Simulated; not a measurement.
For MgF₂ (Pa-3, No. 205, 12 atoms in the cell; start mp-1746; a measured phase of this formula has another space group), PBE (PAW) gives:

| Item | Result |
|---|---|
| lattice parameter a | 5.015 Å |
| cohesive energy | 4.73 eV/atom |

### Question
What does r²SCAN+rVV10 (plane waves, PAW) give for the same quantities?

### Answer

- lattice constant a: 4.919 Å (falls by 1.9 %)
- cohesive energy: 5.02 eV/atom (increases by 0.29 eV/atom)

Changes are worked out from the printed values.

Unless a cell is named, each level is at its own relaxed cell (PBE 10.51, r²SCAN+rVV10 9.92 Å³/atom).

Caveats: the relaxation could not lower the start's symmetry, so the cell can be a saddle point above a distorted one (PBE, r²SCAN+rVV10). The program's density-functional and Hartree–Fock values are scalar-relativistic unless marked +SOC, with PAW data made under PBE.

A start named mp-… is a Materials Project structure, which need not be a measured phase.
